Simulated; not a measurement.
Step 2 of the relaxation of Cu vacancy + Zr on the Cu site in fcc Cu, charge 0: positions (Å) and forces (eV/Å). Method: PBE, PAW (plane waves to 420 eV). 6×6×6 shifted k-points, no spin polarisation. The relaxation began from host sites. No random moves were made, so the site's symmetry is held.

```
31
Lattice="7.2600 0.0000 0.0000 0.0000 7.2600 0.0000 0.0000 0.0000 7.2600" Properties=species:S:1:pos:R:3:forces:R:3 pbc="T T T"
Zr     0.0000     1.7542     1.7542    0.0000   -0.4015   -0.4015
Cu     1.8522    -0.0316     1.8160    0.3391   -0.3444   -0.0215
Cu     1.8522     1.8160    -0.0316    0.3391   -0.0215   -0.3444
Cu     0.0000    -0.0288     3.6523    0.0000   -0.2769    0.2693
Cu     0.0000     1.8083     5.4566    0.0000   -0.1085    0.1312
Cu     1.8116    -0.0032     5.4583   -0.0924   -0.0109    0.1113
Cu     1.8337     1.8115     3.6525    0.1962    0.0247    0.2568
Cu     0.0000     3.6523    -0.0288    0.0000    0.2693   -0.2769
Cu     0.0000     5.4566     1.8083    0.0000    0.1312   -0.1085
Cu     1.8337     3.6525     1.8115    0.1962    0.2568    0.0247
Cu     1.8116     5.4583    -0.0032   -0.0924    0.1113   -0.0109
Cu     0.0000     3.6452     3.6452    0.0000    0.1590    0.1590
Cu     0.0000     5.4614     5.4614    0.0000    0.1288    0.1288
Cu     1.8194     3.6405     5.4462    0.0148    0.0277    0.0125
Cu     1.8194     5.4462     3.6405    0.0148    0.0125    0.0277
Cu     3.6300    -0.0073    -0.0073    0.0000   -0.0340   -0.0340
Cu     3.6300     1.8155     1.8155    0.0000   -0.0031   -0.0031
Cu     5.4078    -0.0316     1.8160   -0.3391   -0.3444   -0.0215
Cu     5.4078     1.8160    -0.0316   -0.3391   -0.0215   -0.3444
Cu     3.6300    -0.0071     3.6456    0.0000   -0.0083    0.0595
Cu     3.6300     1.8154     5.4416    0.0000   -0.0143   -0.0488
Cu     5.4484    -0.0032     5.4583    0.0924   -0.0109    0.1113
Cu     5.4263     1.8115     3.6525   -0.1962    0.0247    0.2568
Cu     3.6300     3.6456    -0.0071    0.0000    0.0595   -0.0083
Cu     3.6300     5.4416     1.8154    0.0000   -0.0488   -0.0143
Cu     5.4263     3.6525     1.8115   -0.1962    0.2568    0.0247
Cu     5.4484     5.4583    -0.0032    0.0924    0.1113   -0.0109
Cu     3.6300     3.6371     3.6371    0.0000    0.0273    0.0273
Cu     3.6300     5.4495     5.4495    0.0000    0.0085    0.0085
Cu     5.4406     3.6405     5.4462   -0.0148    0.0277    0.0125
Cu     5.4406     5.4462     3.6405   -0.0148    0.0125    0.0277
```

The cell's energy here lies 0.22 eV above the relaxed end, reached after 6 steps.
